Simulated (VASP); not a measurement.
Li2Se: stress against strain

Li2Se (antifluorite, Fm-3m, 17.624 Å³/atom and stress up to 0.23 GPa in the relaxed cell, cube axes along x, y and z) under a strain ε along a cube axis (axis z), the other axes held. PBEsol in VASP (plane waves, PAW), 600 eV, 10×10×10 Γ-centred mesh, Gaussian smearing 0.05 eV; ions are relaxed, or left where forces stay under 0.02 eV/Å, within the symmetry of each cell. Stress is positive for a compressed cell.

Here s stands for strain and y for stress zz.

```csv
strain (%),stress zz (GPa)
-1.50,0.81
-1.00,0.46
-0.50,0.11
0.00,-0.23
0.50,-0.56
1.00,-0.89
1.50,-1.22
3.00,?
```

Q: Fit y against s with a straight line, and predict the withheld value at s = 3.00.

A: Means: s 0, y -0.217. About the means, the sum of products is -4.7300 and the sum of squares of s is 7.0000; the slope is their ratio. Least squares gives y = -0.217 - 0.6757·s. Residuals (row less fit): 0.013, 0.001, -0.011, -0.013, -0.005, 0.003, 0.011; standard error 0.011 (degrees of freedom: 5). The slope gives the elastic constant C11 = 67.6 ± 0.4 GPa (± standard error of the fit, which holds the terms cut off). At the withheld row, y = -0.217 - 0.6757 × 3.0 = -2.244 GPa. The calculation gives -2.17 GPa, 0.074 GPa above the prediction (2.5 % of the range of y with the withheld row included). The row lies outside the fitted rows, so this is an extrapolation. From the scatter of the fitted rows alone, a prediction at this place has a standard error of 0.017 GPa, so the miss is 4.4 times that.

A polynomial of degree 2 through the 12 other runs of the series gives -2.17 there, so most of the miss is curvature that the fit leaves out. Rows are the converged runs of the series near zero and its far end, less any whose ions stayed unrelaxed beside relaxed ones; series whose fitted rows scatter by over a few per cent of the range, as at a crossing or softening among them, aren't shown in this form. Most that stay on the fit to the last digits aren't either.
